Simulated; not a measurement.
## Effect of Al → Tl on Al

The parent structure is Al (space group P6_3/mmc, No. 194; a = 2.829 Å, c = 9.369 Å; a cell from a computed database, its experimental status unchecked).

Modification: full substitution Al → Tl; the structure is relaxed again.

All numbers come from an electronic-structure code, PBEsol, PAW, cutoff 420 eV, scalar-relativistic without spin-orbit coupling. Γ-centred 16×16×5 mesh, Fermi–Dirac width 0.05 eV, for the changed cell.

```json
[
 {"quantity": "volume per atom", "base": "16.24 Å³", "changed": "28.42 Å³", "shift": "+12.18 Å³"},
 {"quantity": "density", "base": "2.76 g/cm³", "changed": "11.94 g/cm³", "shift": "+9.18 g/cm³"},
 {"quantity": "lattice parameter a", "base": "2.829 Å", "changed": "3.445 Å", "shift": "+0.616 Å"},
 {"quantity": "c/a ratio", "base": "3.311", "changed": "3.211", "shift": "-0.1008"},
 {"quantity": "space group", "base": "P6_3/mmc (No. 194)", "changed": "P6_3/mmc (No. 194)", "shift": "–"},
 {"quantity": "shortest interatomic distance", "base": "2.829 Å", "changed": "3.406 Å", "shift": "+0.577 Å"},
 {"quantity": "band gap", "base": "zero", "changed": "zero", "shift": "–"}
]
```

Final structure:

```yaml
crystal:
  lattice:
    - [3.44499, 0.00000, 0.00000]
    - [-1.72249, 2.98345, 0.00000]
    - [0.00000, 0.00000, 11.06022]
  atoms:
    - { symbol: Tl, position: [0.00000, 0.00000, 0.00000] }
    - { symbol: Tl, position: [0.00000, 0.00000, 0.50000] }
    - { symbol: Tl, position: [0.33333, 0.66667, 0.25000] }
    - { symbol: Tl, position: [0.66667, 0.33333, 0.75000] }
```

Stability against distortions was not tested. This double-hcp stacking is not the structure that Al (fcc) or Tl (hcp) has at room temperature and ambient pressure; the Tl cell is hypothetical.
